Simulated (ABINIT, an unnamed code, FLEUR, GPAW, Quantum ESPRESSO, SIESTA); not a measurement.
One structure in several programs: N2 (P6_3/mmc, 4 atoms in the cell)

Self-consistent single point.

```xyz
4
Lattice="4.1672 0.0000 0.0000 -2.0836 3.6089 0.0000 0.0000 0.0000 7.0060" Properties=species:S:1:pos:R:3 pbc="T T T"
N      0.0000     2.4060     2.3045
N      2.0836     1.2030     4.7015
N      2.0836     1.2030     5.8075
N      0.0000     2.4060     1.1985
```

Shared settings, as the unnamed code writes them: kpoints.mp_grid.grid = 1 1 1; scf.occupations.method = fixed. Potentials and cutoffs stand in the table.

```csv
code,model,pressure (GPa),largest force (eV/Å),cutoff
SIESTA,"LDA PW92, numerical atomic orbitals DZP, PseudoDojo LDA standard norm-conserving potentials (rewritten from UPF to PSML)",3.85,1.521,grid 400 Ry
Quantum ESPRESSO,"LDA (PZ), GBRV 1.5 ultrasoft (LDA) pseudopotentials",-0.70,2.055,40 Ry
GPAW,"LDA (Perdew-Wang 92), GPAW PAW datasets LDA (gpaw-data 1.0.1)",–,2.890,900 eV
ABINIT,"LDA (PW92), norm-conserving pseudopotentials (PseudoDojo nc-sr-04 LDA standard)",-1.12,2.514,1143 eV
unnamed code,"LDA (PW92), PAW files made with PBE",-2.08,3.128,420 eV
FLEUR,"LDA (Vosko-Wilk-Nusair), all-electron FLAPW (FLEUR), scalar-relativistic valence",–,2.318,Kmax 4.7 1/bohr
```

A dash marks a value that a program does not give, or that is left out as unsure.

The spread over the programs that give each value: pressure within 5.93 GPa; largest force within 1.607 eV/Å in magnitude alone, which leaves out its direction. On the base mesh (5 5 3) SIESTA's forces stretch the N–N bond, while those of Quantum ESPRESSO and ABINIT shorten it, so the forces can differ by more than their magnitudes do.

SIESTA uses small atom-centred bases, whose incompleteness enters pressures, forces and empty levels differently from a plane-wave cutoff. FLEUR treats all electrons, but the usual bases taken here (sphere radii, linearisation, local orbitals, empty states) were not tested for convergence, so the values are no reference for the others. The unnamed code's pressure is given at a fixed set of plane waves, as the other plane-wave codes print theirs; with its correction for the finite basis it is -1.80 GPa (the shift of 0.28 GPa shows how far the cutoff is from converged). The pressure of GPAW is left out: its cutoff lies under the one at which its stress was checked. The same LDA comes in different parametrisations, which differ slightly. In the pressure, SIESTA (by 4.98) lies more than 1 GPa from the median of the plane-wave programs.

On the base mesh (5 5 3) the same programs gave: the unnamed code pressure -2.62 GPa, gap on the mesh 6.937 eV; Quantum ESPRESSO pressure -1.26 GPa, gap on the mesh 6.899 eV; ABINIT pressure -1.70 GPa; SIESTA pressure 0.70 GPa.

The values differ from the base mesh's, so the mesh still matters here: the table compares the programs at equal settings, not at convergence. The mesh error doesn't cancel between them: from the base mesh to the single k-point SIESTA's pressure rises from 0.70 to 3.85 GPa, while those of the unnamed code, Quantum ESPRESSO and ABINIT each rise by less than 1 GPa. Much of SIESTA's distance in the table thus comes from the single k-point.

The starting cell comes from a database of computed structures (which also holds hypothetical and non-ambient phases and stackings), without a prior relaxation at this level.

Left out of this page: CP2K (on another mesh).

Keys are those of the unnamed code.
